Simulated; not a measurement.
## Response to strain in ZnSnP2

The reference is ZnSnP$_{2}$ in the chalcopyrite structure (space group I-42d, No. 122; a = 5.650 Å, c = 11.325 Å).

Strains are applied to the cell and any free atomic positions relax.

All numbers come from DFT with r2SCAN, PAW potentials and a 500 eV plane-wave cutoff, scalar-relativistic without spin-orbit coupling.

Notes on the quantities. pressure: mean of the normal stresses, compression positive.

```json
[
 {"isotropic strain (%)": "-4.99", "pressure (GPa)": "15.9"},
 {"isotropic strain (%)": "-0.73", "pressure (GPa)": "?"},
 {"isotropic strain (%)": "0", "pressure (GPa)": "0.0"},
 {"isotropic strain (%)": "0.49", "pressure (GPa)": "-1.0"},
 {"isotropic strain (%)": "0.78", "pressure (GPa)": "-1.6"}
]
```

Q: Fit P = P₀ − Bδ + Cδ² with δ = (1 + ε)³ − 1 to the rows shown and predict the withheld row.

A: Least squares on the printed values gives P₀ = 0.0 GPa, B = 73.9 GPa (at held cell shape), C = 265 GPa (largest residual 0.0 GPa); this predicts 1.7 GPa, and the run gives 1.7 GPa, in agreement.

Whether these cells are dynamically stable was not tested.
